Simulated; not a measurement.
Substrate model: Si(100) 2x1 dimer surface, one row of 4 dimers, 5 layers, bottom layer H-capped and fixed, every top atom capped by H; cell 7.7 x 15.3 Å; two neighbouring H replaced by OH; about 5 Å thick over the host's atoms, 24 atoms held; the lower dihydride is canted and the layers over it are shifted sideways by a few tenths of an Å, alike in all states. The numbers are results of PBE-D3(BJ) (plane waves to 420 eV, PAW), not measurements. Sampling: 2x1x1 k points. The slab states were run without spin polarisation. Slab thickness, cell and mesh are as stated and are not converged limits. Energies are static: no zero-point or thermal part. Each state was relaxed from one prepared geometry.

One H2O a cell is brought to the surface left by an earlier step (the surface fragment of TMA exchanges a second ligand with a neighbouring O-H group), after CH4 has left. The Al there bridges two O atoms across the trench between dimer rows; with one row a cell, the second O belongs to the periodic image of the same dimer, so the bridges link the rows into endless chains. Relaxed result near the molecule:

```
atom    x (Å)  y (Å)   z (Å)
------  -----  -----  ------
Si(1)   9.342  4.496   7.544
Si(3)   4.076  4.496   7.544
H(30)   8.830  4.479   8.976
H(31)   4.587  4.479   8.976
O(62)   5.160  8.250   9.039
O(64)   8.256  8.252   9.040
Al(a0)  6.708  7.970   9.834
C(a9)   6.702  8.440  11.722
H(a10)  6.643  9.531  11.857
H(a11)  5.840  8.006  12.248
H(a12)  7.614  8.102  12.234
O(c0)   6.710  6.013   9.682
H(c1)   5.915  5.550   9.333
H(c2)   7.506  5.552   9.332
```

**Question.** What is the adsorption energy against the free H2O and the slab before, and how much of it is dispersion?

**Answer.** -1.23 eV (negative: bound); the D3 term gives -0.20 eV of it. Bonds to the surface: Al(a0)-O(c0) 1.96 Å.

Here TMA is trimethylaluminium monomer, Al(CH3)3.
